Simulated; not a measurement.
Relaxation of the atoms of Hf (P6_3/mmc, 4 atoms in the cell) at several settings

```xyz
4
Lattice="3.1207 0.0000 0.0000 -1.5604 2.7026 0.0000 0.0000 0.0000 10.0410" Properties=species:S:1:pos:R:3 pbc="T T T"
Hf     0.0000     0.0000     0.0000
Hf     0.0000     0.0000     5.0205
Hf     0.0000     1.8018     2.5103
Hf     1.5604     0.9009     7.5308
```

Base: PBE. Its settings: basis.ecutwfc = 420 eV; kpoints.mp_grid.grid = 8 8 3; hamiltonian.xc = pbe; hamiltonian.pseudopotentials = {kind: paw} (the program's default PAW files); scf.occupations.method = cold; scf.occupations.width = 0.1 eV. Starting volume 21.17 Å³ per atom.

Each line gives the change from the base single point and the result:

- atoms moved at random; scf.convergence.dr2_threshold: default (1e-07 eV) → 0.001 eV; relax: default → atoms; relax.f_tol: default → 0.03 eV/Å: pressure 8.24 GPa; largest force (vector length) 0.022 eV/Å; relaxation steps 3; free energy against the base single point 0.1 meV/atom.
- atoms moved at random; relax: default → atoms; relax.f_tol: default → 0.005 eV/Å: pressure 8.24 GPa; relaxation steps 5; free energy against the base single point 0.0 meV/atom.

The starting cell was generated: these elements placed on a structure prototype, without a prior relaxation; it need not be a known phase or ordering of this composition. Its lattice was rescaled by a random factor within 2.5 % of one. The program's pressure includes its estimate of the finite-basis (Pulay) stress.

Left out of this page: 1 run of the series outside the window shown, repeating another row's setting, or not comparable.

Keys are those of the program.
